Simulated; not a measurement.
Starting structure for O on the 1x1 (101) (indexed on the two-atom tetragonal cell) surface of TiAl (cut with top plane Al + Ti), one in a 1x1 cell, started at the site 'top Al'.

```yaml
crystal:
  lattice:
    - [2.82550, 0.00000, 0.00000]
    - [0.00000, 4.95231, 0.00000]
    - [0.00000, 0.00000, 26.00000]
  atoms:
    - { symbol: Al, position: [0.00000, 0.66085, 0.36361] }
    - { symbol: Ti, position: [0.50000, 0.16285, 0.36891] }
    - { symbol: Al, position: [0.00000, 0.34787, 0.45491] }
    - { symbol: Ti, position: [0.50000, 0.84801, 0.45596] }
    - { symbol: Al, position: [0.00000, 0.02454, 0.54509] }
    - { symbol: Ti, position: [0.50000, 0.52440, 0.54404] }
    - { symbol: Al, position: [0.00000, 0.71156, 0.63639] }
    - { symbol: Ti, position: [0.50000, 0.20957, 0.63109] }
    - { symbol: O, position: [0.00000, 0.71156, 0.71024] }
```

Calculation: PBE (plane waves to 420 eV, PAW).

Set-up: 9 atoms, 7.1 Å thick at the start under the adsorbate (thin: gaps and levels are the slab's own); mesh 10x6x1; 0.1 eV smearing; dipole correction on; 4 atoms held, the rest relaxed; start symmetry kept, larger cells not searched; spin-polarised, no spin-orbit, no U, no dispersion correction. Held atoms (counted from 1): 1, 2, 3, 4.

Which atoms move most when this structure relaxes, how far, and what energy is gained?

the energy falls by 4.40 eV. At the end O sits in a hollow, bonded to one Al and two Ti (periodic images of one atom in this cell). In PBE this state lies 0.08 eV over the lowest of the starts that converged ('hollow Al-Ti-Ti over Al at depth 4.7 Å'). Moves over a fifth of the largest (Å, atoms counted from 1):

```json
[
 {"atom": "O9", "Δx": "0.00", "Δy": "1.36", "Δz": "-1.07"}
]
```

Path of the relaxation:

| step | E − E_final (eV) | largest force component (eV/Å) |
|---|---|---|
| 1 | 4.405 | 3.444 |
| 3 | 3.585 | 1.142 |
| 5 | 2.752 | 2.306 |
| 7 | 1.014 | 2.404 |
| 8 | 0.400 | 1.122 |
| 10 | 0.029 | 0.300 |
| 13 | 0.001 | 0.060 |
| 15 | 0.000 | 0.004 |
